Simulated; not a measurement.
System: interstitial Li in wurtzite CdS (charge state +1). The step: a direct jump of one Li atom; the atom moves 3.42 Å along (0.00, -0.01, 0.50) of the unit cell; the moving atom starts with neighbours 2 Cd at 3.05, Cd at 3.07, Cd at 3.11, Cd at 3.14, Cd at 3.15; S at 2.45, 2 S at 2.47 Å and ends with 2 Cd at 3.05, Cd at 3.07, Cd at 3.11, Cd at 3.14, Cd at 3.15; S at 2.45, 2 S at 2.47 Å. A PBE band (plane-wave PAW, one k-point at (0.125, 0.250, 0.250), 72 host sites, 44 SCF runs with any check of the saddle's order, static, no finite-size correction) gives a forward barrier of 0.30 eV. The check of the saddle point's order was inconclusive, and it lies on a symmetry element of the cell, where a band can be held. The charge state is imposed; whether it is stable for some Fermi level was not computed. Sites that were not tried may lie lower.

Single points at the band's start and saddle point can refine it. Rough cost of one point, in units of the band's mean SCF on the same machine:

| Level | Cost of one point |
|---|---|
| PBE, a 2×2×2 k-point mesh shifted by half a step along c | about 4 |
| r2SCAN at 500 eV, one k-point at (0.125, 0.250, 0.250) | about 2 |

Task: Which of these move the barrier by more than 0.1 eV, and how far does each move it?

Result: Not one does. PBE, a 2×2×2 k-point mesh shifted by half a step along c: 0.00 eV; r2SCAN at 500 eV, one k-point at (0.125, 0.250, 0.250): +0.03 eV. Each functional is compared with PBE at the same k-points.

The program is a first-principles code.
